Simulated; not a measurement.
## Effective masses and thermopower of AlP under load (space group I-4m2)

Here is the system:

```
CELL_PARAMETERS angstrom
      0.00000     2.78058     2.69837
      2.78058     0.00000     2.69837
      2.78058     2.78058     0.00000
ATOMIC_POSITIONS crystal
  Al 0.00000 0.00000 0.00000
  P  0.75000 0.75000 0.75000
```

The numbers are results of r2SCAN with spin-orbit coupling, rigid bands (plane waves, PAW), not measurements. Condition of this run: biaxial stress xx = yy = -2 GPa (compression positive) (the target of the relaxation). How the cell was made: cell and atoms relaxed with r2SCAN, then loaded as said.

The band gap is 1.75 eV. The electron conductivity mass (300 K, dilute) is 0.28 (x), 0.28 (y), 0.78 (z) mₑ and the hole conductivity mass (300 K, dilute) is 0.66 (x), 0.66 (y), 0.52 (z) mₑ. The effective density of states N_c (300 K) comes out as 6.0e18 cm⁻³ and the effective density of states N_v (300 K) is 1.3e19 cm⁻³. The density-of-states mass, electrons is 0.39 mₑ and the density-of-states mass, holes comes out as 0.66 mₑ. The Seebeck coefficient, n-type 1e19 cm⁻³, 300 K is -189 μV/K and the best n-type power factor at 300 K for τ = 10 fs (best axis; densities from 1e16 to 1e21 cm⁻³ tried, whether or not they can be reached) is 6.8 μW/(cm·K²) at 3e20 cm⁻³. The Seebeck coefficient, p-type 1e19 cm⁻³, 300 K is 309 μV/K.

Rigid bands; masses and Seebeck coefficients take one relaxation time τ for all states and one kind of carrier; polarons and phonon drag are left out.
